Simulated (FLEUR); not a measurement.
FLEUR is run on a sheet of TaS2 (3 atoms in the cell), and the run fails. The aim is a self-consistent single point with DFT, PBE, all-electron FLAPW (FLEUR, film geometry), scalar-relativistic valence.

Cell that was meant: a = 3.5796 Å, b = 3.5796 Å, c = 16.9203 Å, α = 90.00°, β = 90.00°, γ = 120.00°.

Part of the input:

```xml
   </comment>
   <calculationSetup>
      <cutoffs Kmax="3.8" Gmax="15.2" GmaxXC="15.2" numbands="0"/>
      <scfLoop itmax="60" minDistance="0.00001" maxIterBroyd="15" imix="straight" alpha="0.9" precondParam="0.8" spinf="2.0"/>
      <coreElectrons ctail="T" frcor="F" kcrel="0" coretail_lmax="0"/>
      <xcFunctional name="pbe" relativisticCorrections="F"/>
      <magnetism jspins="1"/>
```

The program printed (abridged):

```
 Iteration:     1   Distance:      11.01175463 me/bohr^3
 Iteration:     2   Distance:      13.28280641 me/bohr^3
 Iteration:     3   Distance:      22.21006328 me/bohr^3
 Iteration:     4   Distance:      38.77331657 me/bohr^3
 Iteration:     5   Distance:      65.95687525 me/bohr^3
   [... 51 lines left out ...]
 Iteration:    57   Distance:     528.27096121 me/bohr^3
 Iteration:    58   Distance:     633.61329558 me/bohr^3
 Iteration:    59   Distance:     538.18700883 me/bohr^3
 Iteration:    60   Distance:     528.27096082 me/bohr^3
 Run finished successfully
 Stop message:
   all done

[file out, last iteration]
             iter=     60
[...]
          vacuum :                            -0.1470218307
 9990nmzxy=  100
 9992nmzdiff=  153
          vacuum :                            -0.4067199076
          total density-effective poten   -2.8650651859E+04
   [... lines left out ...]
          first approx. to ef    (T=0)  :  -0.360669 htr   (energy of the highest occ. eigenvalue)
FERHIS:  Fermi-Energy by histogram:
          bandgap                     :   0.000476 htr
          charge neutrality (T=0)     :   0.037037    (zero if the highest occ. eigenvalue is "entirely" occupied)
     EF_NEWTON:  Adjust Fermi-Energy by Newton-Method.
 Direct bandgap for spin            1 :    3.4767998560289559E-002  Htr
   [... lines left out ...]
 ---->    total energy=                   -16444.6986090903 htr
 ---->    (input%tkb*entropy) TS=              0.0006194110 htr
 ---->    free energy=                    -16444.6992285013 htr
      extrapolation for T->0
 ---->    total electron energy=          -16444.6989187958 htr
 ***** TOTAL FORCES ON ATOMS *****
 TOTAL FORCE FOR ATOM TYPE=  1  X=  0.000   Y=  0.000   Z=  0.000
                       FX_TOT= 0.000000 FY_TOT= 0.000000 FZ_TOT= 0.000000
 TOTAL FORCE FOR ATOM TYPE=  2  X=  3.382   Y= -1.953   Z=  2.759
                       FX_TOT= 0.000000 FY_TOT= 0.000000 FZ_TOT= 0.088078
No new postions, force convergence required= 0.00001; max force distance= 0.34618
---->    distance of charge densities for spin  1                 it=   60:   528.270961 me/bohr**3
[...]
```

What is wrong, and how is it fixed?

The fault is unsuitable density mixing. The mixing decides whether the self-consistent loop contracts; it does not change the solution where the loop converges to the same state. To fix it, replace straight mixing by Anderson mixing, which uses the history of earlier steps, and make the mixing step small. The run ended unconverged after 60 iterations.

The sound input it was made from differs as follows (other fixes are possible):
```diff
-      <scfLoop itmax="60" minDistance="0.00001" maxIterBroyd="15" imix="straight" alpha="0.9" precondParam="0.8" spinf="2.0"/>
+      <scfLoop itmax="60" minDistance="0.00001" maxIterBroyd="15" imix="Anderson" alpha="0.05" precondParam="0.8" spinf="2.0"/>
```

With that input, the run converged in 37 iterations: free energy E − TS -446936.5751 eV; Fermi level (on the code's own zero) -5.24 eV; largest force (vector length) 0.199 eV/Å (DFT, PBE, all-electron FLAPW (FLEUR, film geometry), scalar-relativistic valence).

On the sound input: the starting cell was generated: these elements placed on a structure prototype, without a prior relaxation; it need not be a known phase or ordering of this composition. Its lattice was rescaled in the plane by a random factor within 2.5 % of one. Spin-orbit coupling is off. Spin polarisation is off; with an odd number of electrons in the cell that forces a metal, and a magnetic state may lie lower. Values depend on the basis (sphere radii, cutoffs, local orbitals), which need not be converged. The log's line on a gap gives a spacing of levels on this mesh, which the program prints for metals too.
